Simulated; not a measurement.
We look at the energy of one form of CaO over another. The value is E(A) − E(B), in meV per atom.

A: CaO (R-3m), 4 atoms in the cell, strained: lattice held at the given values; this is a structure built by hand that this text hasn't matched to a measured one, k-point mesh 7×7×7 on the run's own vectors.
```
CELL_PARAMETERS angstrom
      6.35845     0.00000     0.00000
      4.38721     4.60242     0.00000
      4.38721     1.87906     4.20135
ATOMIC_POSITIONS crystal
  Ca 0.50000 0.50000 0.50000
  Ca 0.00000 0.00000 0.00000
  O  0.75000 0.75000 0.75000
  O  0.25000 0.25000 0.25000
```

B: CaO (rock salt, Fm-3m), 2 atoms in the cell, k-point mesh 12×12×12 on the run's own vectors.
```xyz
2
Lattice="0.0000 2.4154 2.4154 2.4154 0.0000 2.4154 2.4154 2.4154 0.0000" Properties=species:S:1:pos:R:3 pbc="T T T"
Ca     0.0000     0.0000     0.0000
O      2.4154     2.4154     2.4154
```

Plane-wave PAW calculations with the program, its default PAW set, cutoff 420 eV, 500 eV for r2SCAN. The structures are at rest with PBE, within the held lattices; other levels are single points on them. HSE06 runs on coarser k-point meshes, mended by the PBE difference between the two meshes. Neutral cells; Fermi-Dirac smearing of at most 0.05 eV in the solids, energies taken to zero width. The lattices are those relaxed with PBE or held as stated, so at other levels the solids can be strained, which adds to the spread. A dispersion term (D3(BJ), or D4 for r2SCAN) was computed beside these levels and is taken off wherever the name lacks it. Static lattices, no vibrational contributions. No phonons were computed, so the higher form may be unstable once its symmetry is let go.

Question: What value does r2SCAN give?

Answer: 2211 meV/atom for A less B, so CaO (rock salt, Fm-3m) (B) lies lower.

Question: What do the other levels give, and how wide is the spread?

Answer: 
| Functional | value (meV/atom) | less r2SCAN |
|---|---|---|
| PBE | 1975 | -236 |
| HSE06 | 2198 | -13 |

The levels span 236 meV/atom, from PBE (1975) to r2SCAN (2211).
